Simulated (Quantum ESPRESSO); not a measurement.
The steps of a band-structure calculation for SrMg (C2, 6 atoms in the cell) with Quantum ESPRESSO.

Method: LDA (PZ), GBRV 1.5 ultrasoft (LDA) pseudopotentials (plane waves; Quantum ESPRESSO).

Step 1 (scf):

```fortran
&CONTROL
 calculation = 'scf',
 prefix = 'scf',
 outdir = './tmp',
 pseudo_dir = './',
 verbosity = 'high',
 tprnfor = .true.,
 tstress = .true.,
/
&SYSTEM
 ibrav = 0,
 nat = 6,
 ntyp = 2,
 ecutwfc = 40,
 ecutrho = 200,
 occupations = 'smearing',
 smearing = 'fd',
 degauss = 0.0073499,
/
&ELECTRONS
 conv_thr = 1.0e-11,
 mixing_beta = 0.7,
/
ATOMIC_SPECIES
Sr    87.6200  sr_lda_v1.uspp.F.UPF
Mg    24.3050  mg_lda_v1.4.uspp.F.UPF
ATOMIC_POSITIONS {angstrom}
Sr    5.63793100   -0.89835907    0.00000000
Sr    7.89548404   -0.06309588    3.16157304
Sr    0.30522796   -0.06309588    3.02860796
Mg    4.48179906    2.12038263    6.16139666
Mg    3.71891294    2.12038263    0.02878434
Mg    4.10035600    0.00625158    3.09509050
K_POINTS {automatic}
3 3 2  0 0 0
CELL_PARAMETERS {angstrom}
   5.63793100    -3.22246600     0.00000000
   5.63793100     3.22246600     0.00000000
  -3.07515000     0.00000000     6.19018100
```

Step 2 (bands):

```fortran
&CONTROL
 calculation = 'bands',
 prefix = 'scf',
 outdir = './tmp',
 pseudo_dir = './',
 verbosity = 'high',
/
&SYSTEM
 ibrav = 0,
 nat = 6,
 ntyp = 2,
 ecutwfc = 40,
 ecutrho = 200,
 occupations = 'smearing',
 smearing = 'fd',
 degauss = 0.0073499,
 nbnd = 39,
/
&ELECTRONS
 conv_thr = 1.0e-11,
 startingwfc = 'random',
 diago_thr_init = 1.0d-6,
 diagonalization = 'cg',
/
ATOMIC_SPECIES
Sr    87.6200  sr_lda_v1.uspp.F.UPF
Mg    24.3050  mg_lda_v1.4.uspp.F.UPF
ATOMIC_POSITIONS {angstrom}
Sr    5.63793100   -0.89835907    0.00000000
Sr    7.89548404   -0.06309588    3.16157304
Sr    0.30522796   -0.06309588    3.02860796
Mg    4.48179906    2.12038263    6.16139666
Mg    3.71891294    2.12038263    0.02878434
Mg    4.10035600    0.00625158    3.09509050
K_POINTS {crystal_b}
16
  0.00000000   0.00000000   0.00000000  11  ! G
 -0.72593157  -0.72593157  -0.37742664   7  ! Y
 -0.14868719  -0.14868719  -0.96565685   5  ! F
 -0.50000000  -0.50000000  -0.50000000   2  ! L
 -0.57426414  -0.42573586  -0.50000000   1  ! I
 -0.42573586   0.42573586   0.50000000   8  ! I1
  0.00000000   0.00000000   0.50000000  15  ! Z
 -1.30317595  -1.30317595   1.21080358  11  ! H
 -0.85131281  -0.85131281  -0.03434315   1  ! F1
  0.30317595   1.30317595  -1.21080358   7  ! H1
 -0.27406843   0.72593157  -0.62257336   6  ! Y1
 -0.50000000   0.50000000   0.00000000  10  ! X
  0.00000000   0.00000000   0.00000000   9  ! G
 -0.50000000   0.00000000  -0.50000000   1  ! N
 -0.50000000   0.00000000   0.00000000   6  ! M
  0.00000000   0.00000000   0.00000000   1  ! G
CELL_PARAMETERS {angstrom}
   5.63793100    -3.22246600     0.00000000
   5.63793100     3.22246600     0.00000000
  -3.07515000     0.00000000     6.19018100
```

Step 3 (bands.x):

```fortran
&BANDS
 prefix = 'scf',
 outdir = './tmp',
 filband = 'bands.dat',
 lsym = .false.,
/
```

The path's labels are not the standard ones for this cell: Y, F, H, I and their partners (Y1, F1, H1, I1) are not corners of its Brillouin zone, and F is equivalent to a point near Γ. I and I1 lie on twofold axes; the others are left unchanged by no rotation. G, L, Z, X, N and M are time-reversal-invariant points.

Output of bands (abridged):

```
     Atomic positions and unit cell read from directory:
     ./tmp/scf.save/

     Message from routine setup:
     using ibrav=0 with symmetry is DISCOURAGED, use correct ibrav instead
     G-vector sticks info
     --------------------
     sticks:   dense  smooth     PW     G-vecs:    dense   smooth      PW
     Sum        2065    1651    517                72545    51903    9283

     bravais-lattice index     =            0
   [... lines left out ...]
     unit-cell volume          =    1517.8821 (a.u.)^3
     number of k points=   101  Fermi-Dirac smearing, width (Ry)=  0.0073
   [... lines left out ...]

     Dense  grid:    72545 G-vectors     FFT dimensions: (  60,  60,  60)

     Smooth grid:    51903 G-vectors     FFT dimensions: (  50,  50,  54)

     The potential is recalculated from file :
     ./tmp/scf.save/charge-density

     negative rho (up, down):  1.986E-01 0.000E+00

     Band Structure Calculation
     CG style diagonalization

     ethr =  1.00E-06,  avg # of iterations = 29.5

     End of band structure calculation

          k = 0.0000 0.0000 0.0000 (  6493 PWs)   bands (ev):

   -70.3846 -70.3844 -70.3045 -37.8194 -37.8188 -37.8158 -37.8150 -37.8094
   -37.8087 -37.7409 -37.7330 -37.7323 -31.0301 -30.9886 -30.9339 -13.2324
   -13.2262 -13.1062 -13.0671 -12.9800 -12.9640 -12.9440 -12.9197 -12.8828
     0.3056   3.1549   4.4921   4.5605   4.7341   4.8411   5.1558   5.2298
     5.6037   5.9978   6.0875   6.4353   6.4355   7.2831   7.3807

          k =-0.0760 0.0000-0.0738 (  6477 PWs)   bands (ev):

   -70.3846 -70.3846 -70.3044 -37.8194 -37.8188 -37.8158 -37.8150 -37.8094
   -37.8087 -37.7409 -37.7330 -37.7323 -31.0296 -30.9889 -30.9340 -13.2357
   -13.2184 -13.1050 -13.0651 -12.9792 -12.9664 -12.9435 -12.9210 -12.8890
     0.3525   3.0718   4.2570   4.5458   4.8429   4.9905   5.0453   5.3343
     5.6032   5.8562   6.1606   6.3764   6.6433   7.2884   7.4518

   [... 99 blocks of this kind left out ...]
```

Output of bands.x (abridged):

```
     Reading xml data from directory:

     ./tmp/scf.save/

     G-vector sticks info
     --------------------
     sticks:   dense  smooth     PW     G-vecs:    dense   smooth      PW
     Sum        2065    1651    517                72545    51903    9283

     negative rho (up, down):  1.986E-01 0.000E+00
     Reading collected, re-writing distributed wavefunctions
     high-symmetry point:  0.0000 0.0000 0.0000   x coordinate   0.0000
     high-symmetry point: -0.8361 0.0000-0.8113   x coordinate   1.1651
     high-symmetry point: -0.1713 0.0000-1.0981   x coordinate   1.8892
     high-symmetry point: -0.5759 0.0000-0.8106   x coordinate   2.3855
     high-symmetry point: -0.5759 0.1497-0.8106   x coordinate   2.5352
     high-symmetry point:  0.0000 0.8579 0.5245   x coordinate   2.5352
   [... 5 lines left out ...]
     high-symmetry point:  0.0000 1.0076 0.0000   x coordinate   7.3730
     high-symmetry point:  0.0000 0.0000 0.0000   x coordinate   8.3806
     high-symmetry point: -0.2880 0.5038-0.6676   x coordinate   9.2651
     high-symmetry point: -0.2880 0.5038-0.1430   x coordinate   9.2651
     high-symmetry point:  0.0000 0.0000 0.0000   x coordinate   9.8628

     Plottable bands (eV) written to file bands.dat.gnu
     Bands written to file bands.dat

   JOB DONE.
```

The starting cell comes from a database of computed structures (which also holds hypothetical and non-ambient phases and stackings), without a prior relaxation at this level. Its lattice was rescaled by a random factor within 2.5 % of one.
